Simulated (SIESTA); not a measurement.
**A short convergence ladder for ZnSe (F-43m, 2 atoms in the cell)**

```
ZnSe
1.0
    0.00000     2.82083     2.82083
    2.82083     0.00000     2.82083
    2.82083     2.82083     0.00000
Zn Se
1 1
Direct
  0.00000   0.00000   0.00000
  0.25000   0.25000   0.25000
```

Base method: SIESTA 5.4.2 with LDA PW92, numerical atomic orbitals DZP, PseudoDojo LDA standard norm-conserving potentials (rewritten from UPF to PSML).

Base settings: XC.functional = LDA; XC.authors = PW92; potentials = PseudoDojo LDA standard; PAO.BasisSize = DZP; PAO.EnergyShift = 0.01 Ry; MeshCutoff = 300 Ry; kgrid.MonkhorstPack = 8 8 8; OccupationFunction = FD; ElectronicTemperature = 0.01 eV; MaxSCFIterations = 150.

**The size of the supercell around a displaced atom**

On ZnSe (F-43m, 4 atoms in the cell), and larger cells.

Steps: 2 x 1 x 1 supercell, one Zn atom moved by 0.02 angstrom along z; 2 x 2 x 1 supercell, one Zn atom moved by 0.02 angstrom along z; and so on, with the mesh thinned in proportion.

Only quantities that move along the ladder and can be compared are tabulated.

```tsv
atoms	largest change of a force by the displacement (eV/Å)
4	0.1443
8	0.1613
16	0.1484
24	0.1469
```

Smallest size that holds the largest change of a force by the displacement within 0.005 eV/Å of the last step, with all finer ones: 16; the step before is off by 0.014 eV/Å.

On the base run: the starting cell has typed, rounded lattice constants, without a prior relaxation at this level. Its lattice was rescaled by up to half a per cent. Values carry the incompleteness of an atom-centred basis.
